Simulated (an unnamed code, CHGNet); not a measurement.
PtBi (P6₃/mmc, No. 194, 4 atoms in the cell; start mp-1066078): properties by level of theory

```csv
level (code),equilibrium lattice constant a (Å),lattice parameter c (Å)
CHGNet 0.3.0,4.365,?
CHGNet-r²SCAN,4.365,5.532
PBE (unnamed code),4.426,?
```

### Question
What belongs in the gaps?

### Answer

- CHGNet 0.3.0, lattice parameter c (Å): 5.716
- PBE (unnamed code), lattice parameter c (Å): 5.579

Caveats: the relaxation could not lower the start's symmetry, so the cell can be a saddle point above a distorted one (CHGNet 0.3.0, CHGNet-r²SCAN, PBE). The unnamed code's density-functional and Hartree–Fock values are scalar-relativistic unless marked +SOC, with PAW data made under PBE.

Static lattice: no zero-point or thermal effects.

A start named mp-… is a Materials Project structure, which need not be a measured phase.
